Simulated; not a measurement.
TiCl4 on Si(100)-2x1:H

Model: Si(100) 2x1 dimer surface, one row of 4 dimers, 5 layers, bottom layer H-capped and fixed, every top atom capped by H; cell 7.7 x 15.3 Å; about 5 Å thick over the host's atoms, 24 atoms held; the lower dihydride is canted and the layers over it are shifted sideways by a few tenths of an Å, alike in all states. Level of theory: PBE-D3(BJ) (plane waves to 420 eV, PAW). k mesh 2 x 1 x 1. The slab states were run without spin polarisation. No Hubbard U. A thicker slab, a larger cell or a denser mesh can move such energies by a tenth of an eV or more. Electronic energies at 0 K: ends relaxed, saddle points by climbing-image NEB or a search from the band's top, no zero-point energy. The saddle order is not shown. The ends were relaxed from one prepared geometry each.

```csv
step,adsorption (eV),barrier (eV),reaction energy (eV),product desorption (eV),outcome
TiCl4 exchanges a ligand with a surface Si-H group and HCl forms,-0.45,-,1.18,0.17,"the path is no single step: it dips on the way, to +1.14 eV against the start (images of the band, not relaxed states; only the highest image climbs, so other tops are lower bounds), and its highest point lies 1.29 eV over the start, 1.29 eV over the lowest state before it and 0.15 eV over the lowest state after it; reaction energy between the relaxed ends +1.18 eV"
"H2O attacks the fragment of TiCl4 (once exchanged) and HCl forms, starting from the surface left by an earlier step (TiCl4 exchanges a ligand with a surface Si-H group and HCl forms), after HCl has left",-0.36,-,0.38,0.26,"the path is no single step: it dips on the way, to -0.13 eV against the start (images of the band, not relaxed states; only the highest image climbs, so other tops are lower bounds), and its highest point lies 0.60 eV over the start, 0.72 eV over the lowest state before it and 0.22 eV over the lowest state after it; reaction energy between the relaxed ends +0.38 eV"
```

Negative energies mean that energy is released. Adsorption energies are against the free molecule and the surface state that the step starts from.

Tried once and not found as planned:
- the surface fragment of TiCl4 exchanges a second ligand with a neighbouring Si-H group: the run ended elsewhere (formed: Si(35)-Ti(a0), Si(38)-Ti(a0), H(61)-Cl(a4), H(63)-Ti(a0); broken: Si(32)-H(61), Ti(a0)-Cl(a4)).
